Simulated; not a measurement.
TlBr: response to strain

Base system: TlBr in the CsCl type structure (space group Pm-3m, No. 221; a = 3.840 Å).

Strains are applied to the cell and any free atomic positions relax.

All numbers come from LDA, without spin-orbit coupling.

Notes on the quantities. electron mass: degenerate bands, along [100].

| change | hole mass | electron mass | gap character | band gap |
|---|---|---|---|---|
| base | 0.16 mₑ along k, 0.39 mₑ across (at X) | 0.12 mₑ along k, 0.19 mₑ across (at X) | direct at X | 1.37 eV |
| isotropic strain −3.00 % | 0.11 mₑ along k, 0.34 mₑ across (at X) | 0.19, 0.28, 0.28 mₑ (at R) | indirect, X → R | 0.97 eV |
| isotropic strain −2.00 % | 0.12 mₑ along k, 0.35 mₑ across (at X) | 0.20, 0.29, 0.29 mₑ (at R) | – | 1.16 eV |
| isotropic strain −1.50 % | 0.13 mₑ along k, 0.36 mₑ across (at X) | 0.10 mₑ along k, 0.18 mₑ across (at X) | direct at X | 1.22 eV |
| isotropic strain −0.50 % | 0.15 mₑ along k, 0.38 mₑ across (at X) | 0.11 mₑ along k, 0.18 mₑ across (at X) | direct at X | 1.32 eV |
| isotropic strain +0.50 % | 0.16 mₑ along k, 0.40 mₑ across (at X) | 0.12 mₑ along k, 0.19 mₑ across (at X) | direct at X | 1.41 eV |
| isotropic strain +1.00 % | 0.17 mₑ along k, 0.41 mₑ across (at X) | 0.12 mₑ along k, 0.19 mₑ across (at X) | direct at X | 1.45 eV |
| isotropic strain +2.00 % | 0.20 mₑ along k, 0.43 mₑ across (at X) | 0.13 mₑ along k, 0.20 mₑ across (at X) | direct at X | 1.54 eV |
| isotropic strain +2.50 % | 0.20 mₑ along k, 0.43 mₑ across (at X) | 0.14 mₑ along k, 0.20 mₑ across (at X) | direct at X | 1.58 eV |
| isotropic strain +3.00 % | 0.22 mₑ along k, 0.45 mₑ across (at X) | 0.14 mₑ along k, 0.20 mₑ across (at X) | direct at X | 1.62 eV |

Spin-orbit coupling, missing from the scalar runs, can matter with Tl. Effective masses come from finite differences of ±0.01 Å⁻¹. Along k means along the line from Γ to the band edge. No phonon test of stability was made.
